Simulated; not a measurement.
Functionals compared on the (011) surface of monoclinic ZrO2 in its 1x1 cell (cut with top plane 2 O, bottom plane 2 O), outermost plane spacing 0.16 Å in the ideal cut, in the program (plane waves, PAW). The structure was relaxed with PBE; the other rows are single points on it, each with its references at the same level. Cutoff 420 eV (500 eV for r2SCAN). Ionisation potential less electron affinity is the bulk band gap; PBE's edges come from a band calculation, the others move with the bulk's levels on the slab's mesh. HSE06 used the coarser mesh 3x2x1.

Set-up: 48 atoms, O32Zr16, 13.6 Å thick at the start; mesh 5x4x1; 0.025 eV smearing; dipole correction on; all atoms relaxed; held to the start's symmetry, so lower structures may exist; no spin, no spin-orbit, no U. These notes are the PBE run's.

A dash marks a value that is undefined for that row or was read on another mesh.

```json
[
 {"functional": "PBE", "surface energy (J/m²)": "1.30", "ionisation potential (eV)": "6.05", "electron affinity (eV)": "2.40", "gap of the slab on its k-mesh (eV)": "3.64", "highest filled level below the top vacuum level (eV)": "6.04", "rough cost of the single point": "–"},
 {"functional": "LDA", "surface energy (J/m²)": "1.63", "ionisation potential (eV)": "6.41", "electron affinity (eV)": "2.87", "gap of the slab on its k-mesh (eV)": "3.55", "highest filled level below the top vacuum level (eV)": "6.40", "rough cost of the single point": "around 12 core-minutes (rough)"},
 {"functional": "PBEsol", "surface energy (J/m²)": "1.45", "ionisation potential (eV)": "6.10", "electron affinity (eV)": "2.52", "gap of the slab on its k-mesh (eV)": "3.60", "highest filled level below the top vacuum level (eV)": "6.09", "rough cost of the single point": "about 11 core-minutes (a rough figure)"},
 {"functional": "RPBE", "surface energy (J/m²)": "1.11", "ionisation potential (eV)": "5.90", "electron affinity (eV)": "2.19", "gap of the slab on its k-mesh (eV)": "3.68", "highest filled level below the top vacuum level (eV)": "5.89", "rough cost of the single point": "around 10 core-minutes (rough)"},
 {"functional": "r2SCAN", "surface energy (J/m²)": "1.56", "ionisation potential (eV)": "6.33", "electron affinity (eV)": "2.21", "gap of the slab on its k-mesh (eV)": "4.11", "highest filled level below the top vacuum level (eV)": "6.31", "rough cost of the single point": "very roughly 19 core-minutes"},
 {"functional": "HSE06", "surface energy (J/m²)": "…", "ionisation potential (eV)": "…", "electron affinity (eV)": "…", "gap of the slab on its k-mesh (eV)": "–", "highest filled level below the top vacuum level (eV)": "–", "rough cost of the single point": "–"}
]
```

Question: Some entries are withheld; supply them.

Answer: 
- HSE06, surface energy (J/m²): 1.44
- HSE06, ionisation potential (eV): 7.01
- HSE06, electron affinity (eV): 1.81

The program is a first-principles code.
